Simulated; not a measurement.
Worked example: self-consistent single point of ZnSnO₃ (R3c, 10 atoms in the cell) in the unnamed code.

Method of the run: HSE06, PAW files made with PBE (plane waves; the unnamed code).

```
ZnSnO3
1.0
    2.74046     1.58220     4.85670
   -2.74046     1.58220     4.85670
    0.00000    -3.16441     4.85670
Zn Sn O
2 2 6
Direct
  0.28407   0.28407   0.28407
  0.78407   0.78407   0.78407
  0.00184   0.00184   0.00184
  0.50184   0.50184   0.50184
  0.89277   0.21281   0.60710
  0.60710   0.89277   0.21281
  0.21281   0.60710   0.89277
  0.10710   0.71281   0.39277
  0.71281   0.39277   0.10710
  0.39277   0.10710   0.71281
```

Reference input (self-consistent single point, DFT, HSE06, plane waves, PAW files made with PBE): basis.ecutwfc = 30.9 Ry; kpoints.mp_grid.grid = 3 3 3; hamiltonian.xc = hse06; hamiltonian.pseudopotentials = {kind: paw} (the program's default PAW files); scf.occupations.method = fixed. This run's input differs from it in these lines:

Unnamed-code input:
```diff
@@ -17,3 +17,3 @@
 basis:
-  ecutwfc: 30.9 Ry
+  ecutwfc: 27.9 Ry
 kpoints:
```

The program printed (abridged):

```
   [... inner SCF lines left out ...]
SCF 1 stopped early in 7 iterations: F = -22090.984022 eV  dr2 = 4.97e-6
Functional: x = pbe(κ = 0.804, μ = 0.2195149727645171) + 0.25 (exact − pbe) at short range (hse, ω = 0.20786987370883472 Å⁻¹), c = pbe(β = 0.06672455060314922); HSE06 as pw.x's `hse` composes it (authors' and Libxc's form: `xc: wpbeh`)
Exchange kernel: α = 0.2500, screened, ω = 0.2079 Å⁻¹, Wigner–Seitz truncation, v(0) = 1033.3133 eV·Å³, q-mesh 3×3×3, nearest image of the exchange supercell L = 16.44 Å, pair-density grid 24×24×24, without the augmentation charges, whose exchange [...]
SCF 2 stopped early in 7 iterations: F = -22097.684444 eV  dr2 = 4.90e-6
hybrid outer 1: dexx = +6.252e-2 eV, tail = 2.35e-4 eV
Exchange kernel: α = 0.2500, screened, ω = 0.2079 Å⁻¹, Wigner–Seitz truncation, v(0) = 1033.3133 eV·Å³, q-mesh 3×3×3, nearest image of the exchange supercell L = 16.44 Å, pair-density grid 24×24×24, without the augmentation charges, whose exchange [...]
SCF 3 converged in 5 iterations: F = -22097.681990 eV  dr2 = 4.80e-10
hybrid outer 2: dexx = +3.609e-6 eV, tail = 7.63e-8 eV, Δε = 3.57e-3 eV (about 8.28e-5 eV left of the loop's levels), ΔF = 5.86e-3 eV/Å (tail 9.54e-4)
hybrid SCF converged: 2 outer / 12 inner (+7 warm-up), last move |dexx| = 3.61e-6 eV, tail = 7.63e-8 eV
Stability not checked (fock_operator)
Free energy (F): -22097.681989 eV
Frozen-core exchange: fock
Internal energy: -22097.681989 eV  (E = F + TS)
E sigma→0 (E₀):  -22097.681989 eV
Fermi energy:    6.235877 eV
--- Forces (eV/Å), atoms counted from 1 ---
  atom   1  Zn    -0.00000000     0.00000000    -0.03085499
  atom   2  Zn     0.00000000     0.00000000    -0.03085499
  atom   3  Sn     0.00000000     0.00000001    -0.18702911
  atom   4  Sn    -0.00000000     0.00000001    -0.18702911
   [... lines left out ...]
  atom  10  O     -0.25612598    -0.15293149     0.07262305
--- Stress (GPa, compression-positive) ---
      -19.678625       0.000000      -0.000000
        0.000000     -19.678625      -0.000000
        0.000000      -0.000000     -16.638969
  P = ⅓ Tr σ = -18.6654 GPa (-186.654 kbar)
  The stress holds the Pulay correction. Without it, at fixed plane waves, as pw.x and ABINIT print it: P = -19.9969 GPa
```

The run converged, with 19 iterations in all over 3 SCF loops. Against the reference run the free energy rises by 8.8 meV/atom, the pressure hardly changes (-18.65 to -18.67 GPa), the largest force stays at 0.307 eV/Å and the gap on the mesh hardly changes (2.142 to 2.139 eV).

The starting cell comes from a database of computed structures (which also holds hypothetical and non-ambient phases and stackings), without a prior relaxation at this level. Its lattice was rescaled by a random factor within 2.5 % of one. The unnamed code's pressure includes its estimate of the finite-basis (Pulay) stress. Without the estimate this run gives -20.00 GPa. The cutoff lies below the one recommended for these files.

Cost on one core of a shared machine: roughly 40 s.
